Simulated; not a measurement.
Start of a relaxation of rock-salt LiF (0 0 1) on zinc-blende GaAs (0 0 1) (film strained to the substrate, faces as cut), prepared with a machine-learned potential:

```yaml
crystal:
  lattice:
    - [4.06279, 0.00000, -0.00498]
    - [0.00000, 4.06279, -0.00287]
    - [-0.03541, 2.01023, 30.36686]
  atoms:
    - { symbol: As, position: [0.95064, 0.44112, 0.14185] }
    - { symbol: As, position: [0.75051, 0.88284, 0.07527] }
    - { symbol: As, position: [0.99833, 0.32356, 0.33421] }
    - { symbol: As, position: [0.49419, 0.88041, 0.23864] }
    - { symbol: As, position: [0.00950, 0.98998, 0.49627] }
    - { symbol: As, position: [0.50709, 0.82241, 0.43033] }
    - { symbol: Ga, position: [0.99887, 0.90137, 0.19200] }
    - { symbol: Ga, position: [0.39194, 0.38791, 0.08681] }
    - { symbol: Ga, position: [0.00600, 0.79268, 0.38126] }
    - { symbol: Ga, position: [0.49689, 0.35769, 0.28655] }
    - { symbol: Ga, position: [0.50683, 0.35376, 0.48689] }
    - { symbol: F, position: [0.41229, 0.83602, 0.68391] }
    - { symbol: F, position: [0.91248, 0.33605, 0.68390] }
    - { symbol: F, position: [0.91130, 0.86811, 0.61719] }
    - { symbol: F, position: [0.41217, 0.36860, 0.61613] }
    - { symbol: F, position: [0.41151, 0.76985, 0.81915] }
    - { symbol: F, position: [0.91160, 0.26992, 0.81914] }
    - { symbol: F, position: [0.91199, 0.80343, 0.75120] }
    - { symbol: F, position: [0.41206, 0.30346, 0.75114] }
    - { symbol: F, position: [0.41230, 0.70256, 0.95395] }
    - { symbol: F, position: [0.91309, 0.20390, 0.95362] }
    - { symbol: F, position: [0.91161, 0.73653, 0.88650] }
    - { symbol: F, position: [0.41180, 0.23626, 0.88647] }
    - { symbol: Li, position: [0.91236, 0.83646, 0.68313] }
    - { symbol: Li, position: [0.41255, 0.33656, 0.68295] }
    - { symbol: Li, position: [0.41198, 0.86845, 0.61645] }
    - { symbol: Li, position: [0.91221, 0.36854, 0.61643] }
    - { symbol: Li, position: [0.91152, 0.77000, 0.81906] }
    - { symbol: Li, position: [0.41162, 0.26996, 0.81901] }
    - { symbol: Li, position: [0.41193, 0.80335, 0.75148] }
    - { symbol: Li, position: [0.91200, 0.30333, 0.75146] }
    - { symbol: Li, position: [0.91260, 0.70295, 0.95407] }
    - { symbol: Li, position: [0.41289, 0.20257, 0.95390] }
    - { symbol: Li, position: [0.41160, 0.73578, 0.88753] }
    - { symbol: Li, position: [0.91174, 0.23599, 0.88748] }
```

Level of theory: PBE (plane waves to 420 eV, PAW). Spin–orbit coupling is left out; the runs are not spin-polarised. Its k-point mesh 6×6×1, Fermi–Dirac width 0.05 eV.

Held fixed: cell quantities a, b, gamma; free forces relaxed under 0.04 eV/Å.

### Question
What does it relax into, and how much energy is released?

### Answer
The energy falls by 0.806 eV, and the end has space group P1.

```yaml
crystal:
  lattice:
    - [4.06273, -0.00015, -0.02289]
    - [-0.00021, 4.06228, -0.06422]
    - [-0.16894, 1.55168, 30.70953]
  atoms:
    - { symbol: As, position: [0.00669, 0.42990, 0.13215] }
    - { symbol: As, position: [0.77113, 0.67579, 0.06227] }
    - { symbol: As, position: [0.92573, 0.40255, 0.32074] }
    - { symbol: As, position: [0.40743, 0.92945, 0.22705] }
    - { symbol: As, position: [0.93928, 0.35311, 0.50900] }
    - { symbol: As, position: [0.43195, 0.87917, 0.41447] }
    - { symbol: Ga, position: [0.90036, 0.91662, 0.18097] }
    - { symbol: Ga, position: [0.45679, 0.17984, 0.08626] }
    - { symbol: Ga, position: [0.92810, 0.88980, 0.36863] }
    - { symbol: Ga, position: [0.42202, 0.41767, 0.27503] }
    - { symbol: Ga, position: [0.43530, 0.36739, 0.46284] }
    - { symbol: F, position: [0.42437, 0.79734, 0.69099] }
    - { symbol: F, position: [0.92430, 0.29755, 0.69100] }
    - { symbol: F, position: [0.91901, 0.81462, 0.62433] }
    - { symbol: F, position: [0.41953, 0.31457, 0.62420] }
    - { symbol: F, position: [0.43448, 0.76501, 0.82370] }
    - { symbol: F, position: [0.93436, 0.26488, 0.82371] }
    - { symbol: F, position: [0.92926, 0.78106, 0.75733] }
    - { symbol: F, position: [0.42920, 0.28115, 0.75732] }
    - { symbol: F, position: [0.44661, 0.73313, 0.95709] }
    - { symbol: F, position: [0.94650, 0.23228, 0.95682] }
    - { symbol: F, position: [0.94048, 0.74872, 0.88985] }
    - { symbol: F, position: [0.43987, 0.24929, 0.88976] }
    - { symbol: Li, position: [0.92392, 0.79779, 0.68938] }
    - { symbol: Li, position: [0.42416, 0.29812, 0.68935] }
    - { symbol: Li, position: [0.41919, 0.81406, 0.62538] }
    - { symbol: Li, position: [0.91919, 0.31384, 0.62426] }
    - { symbol: Li, position: [0.93419, 0.76545, 0.82230] }
    - { symbol: Li, position: [0.43416, 0.26549, 0.82231] }
    - { symbol: Li, position: [0.42897, 0.78151, 0.75618] }
    - { symbol: Li, position: [0.92900, 0.28156, 0.75606] }
    - { symbol: Li, position: [0.94867, 0.73147, 0.95341] }
    - { symbol: Li, position: [0.44544, 0.23390, 0.95313] }
    - { symbol: Li, position: [0.44020, 0.74921, 0.88904] }
    - { symbol: Li, position: [0.94018, 0.24905, 0.88900] }
```
